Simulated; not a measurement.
## rock-salt MgO: the defect Pb on the Mg site + O vacancy

All values below come from PBE, PAW (plane waves to 420 eV). A supercell of 64 sites (2×2×2 repeats of a cell of 8 atoms) was used; the energies come from a 2×2×2 shifted sampling of its zone. Sites at the start: the Mg site; O 2.13 Å away. Finite-size correction: monopole term and site-potential alignment. Dielectric constants: PBE linear response of the host. Host gap at this level: 4.46 eV. A cell of this size leaves errors of a few tenths of an eV. Levels are measured in PBE's own, too narrow, gap. Spin–orbit coupling is left out, which matters for these heavy elements. Each state is the lowest found from its start.

Formation energies E_f are given with the Fermi level at the valence-band maximum. Chemical conditions: O-rich (Δμ(Mg) = -5.37 eV, Δμ(O) = 0.00 eV, Δμ(Pb) = -2.38 eV, bounded by PbO2 (P4_2/mnm); only phases computed here count, gases as isolated molecules at 0 K). Reference phases: Mg: hcp Mg, O: O2 molecule in a box, Pb: fcc Pb.

The name describes the start; the neighbours show where the atoms ended.

Charges with a result: +2, +1, 0, −1. Others weren't obtained, and one of them could lie lower, also by skipping a charge.

```tsv
charge	moment (μB)	point group	largest move off a lattice site (Å)	neighbours of the last Pb atom of the defect at the end (Å)	image correction with alignment (eV)	E_f, O-rich (eV)
+2	not spin-polarised	C4v	0.39	O 2.27, O 2.27, O 2.27, O 2.27, O 2.39	1.39	3.69
+1†	1.0	–	0.36	O 2.32, O 2.32, O 2.32, O 2.32, O 2.53	0.50	–
0†	not spin-polarised	–	0.29	O 2.35, O 2.35, O 2.35, O 2.35, O 2.64	0.00	9.44
−1*	1.0	C2v	0.47	O 2.42, O 2.42, O 2.42, O 2.42	–	–
```

* At this level the carrier isn't localised at the defect: at charge −1 electrons occupy the conduction band. Such a state is shallow or no state of the defect, and this cell gives it no level.

† Not settled in this cell, so no level is given: charge +1: carriers not clearly localised; charge 0: carriers not clearly localised.

Point groups are those of the whole cell at tolerances of 0.03 and 0.1 Å ("near" where only the looser one holds); none is given for unsettled states.

Flagged in the runs: a strain field that reaches the edge of the cell.

All states together cost very roughly 50 core-minutes.
